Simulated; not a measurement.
Worked sum: energy of one form of RhSi over another

Subject: the energy of one form of RhSi over another. The value is E(A) − E(B), in meV per atom.

A: RhSi (Pnma), 8 atoms in the cell; this is a cell whose start was taken from, or built on, an entry of a structure database, and that this text hasn't matched to a measured one; spin state with PBE: run without spin.
```
RhSi
1.0
    0.00000    -3.10785     0.00000
   -5.58290     0.00000     0.00000
    0.00000     0.00000    -6.41846
Si Rh
4 4
Direct
  0.75000   0.81522   0.55658
  0.25000   0.18478   0.44342
  0.25000   0.68478   0.05658
  0.75000   0.31522   0.94342
  0.75000   0.99731   0.20262
  0.25000   0.00269   0.79738
  0.25000   0.50269   0.70262
  0.75000   0.49731   0.29738
```

B: RhSi (P2₁3), 8 atoms in the cell; this is a cell whose start was taken from, or built on, an entry of a structure database, and that this text hasn't matched to a measured one; spin state with PBE: run without spin.
```yaml
crystal:
  lattice:
    - [4.71829, 0.00000, 0.00000]
    - [0.00000, 4.71829, 0.00000]
    - [0.00000, 0.00000, 4.71829]
  atoms:
    - { symbol: Si, position: [0.15810, 0.34190, 0.65810] }
    - { symbol: Si, position: [0.34190, 0.65810, 0.15810] }
    - { symbol: Si, position: [0.65810, 0.15810, 0.34190] }
    - { symbol: Si, position: [0.84190, 0.84190, 0.84190] }
    - { symbol: Rh, position: [0.84734, 0.65266, 0.34734] }
    - { symbol: Rh, position: [0.65266, 0.34734, 0.84734] }
    - { symbol: Rh, position: [0.34734, 0.84734, 0.65266] }
    - { symbol: Rh, position: [0.15266, 0.15266, 0.15266] }
```

Setting: static, neutral cells (PAW) whose structures rest at the PBE level. The program runs with its PAW set soft_1. Other levels take these structures. The lattices are those relaxed with PBE, so at other levels the solids can be strained, which adds to the spread. A dispersion term (D3(BJ), or D4 for r2SCAN) was computed beside these levels and is taken off wherever the name lacks it. Space groups of crystals are read within 0.01 Å.

Total energies of the cells in eV, at zero smearing width. They compare only within one column; the weights balance every element.

```tsv
cell	atoms	weight	PBE	LDA
A: RhSi (Pnma)	8	+1	-28161.51431	-27556.27967
B: RhSi (P2₁3)	8	−1	-28161.29723	-27556.21119
```

PBE: (-28161.51431) − (-28161.29723) = -0.217 eV; dividing by 8 atoms gives -27 meV/atom.

LDA: (-27556.27967) − (-27556.21119) = -0.068 eV; dividing by 8 atoms gives -9 meV/atom.

What follows from the PBE value: Against the thermal energy at 300 K, k_BT = 25.9 meV, the difference of 27.1 meV per atom is 1.0 k_BT. To turn the order at 1000 K, where k_BT = 86.2 meV, the higher one would need 0.31 k_B per atom more entropy.
